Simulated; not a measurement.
AlAs (model structure, within 0.1 Å of P6₃/mmc, No. 194, 8 atoms in the cell)

Method: PBEsol (plane waves, PAW).

Numerical settings: plane-wave cutoff 500 eV, 8×12×8 k mesh (along the axes of the cell as run), Fermi–Dirac smearing 0.05 eV, scalar-relativistic PAW data made under PBE.

Cell (relaxed at this level):

```yaml
crystal:
  lattice:
    - [5.92620, 0.00000, 0.00000]
    - [0.00000, 3.74202, 0.00000]
    - [0.00000, 0.00000, 6.49343]
  atoms:
    - { symbol: Al, position: [0.50003, 0.25000, 0.75000] }
    - { symbol: Al, position: [0.00003, 0.25000, 0.75000] }
    - { symbol: Al, position: [0.49997, 0.75000, 0.25000] }
    - { symbol: Al, position: [0.99997, 0.75000, 0.25000] }
    - { symbol: As, position: [0.74999, 0.25000, 0.08323] }
    - { symbol: As, position: [0.24999, 0.25000, 0.41677] }
    - { symbol: As, position: [0.25001, 0.75000, 0.91677] }
    - { symbol: As, position: [0.75001, 0.75000, 0.58323] }
```

band gap: none

Spin–orbit coupling is not included.

A model structure was made by putting elements into a prototype or built by hand; it is no filed structure, need not be a known phase, and can be a saddle point held by its symmetry.
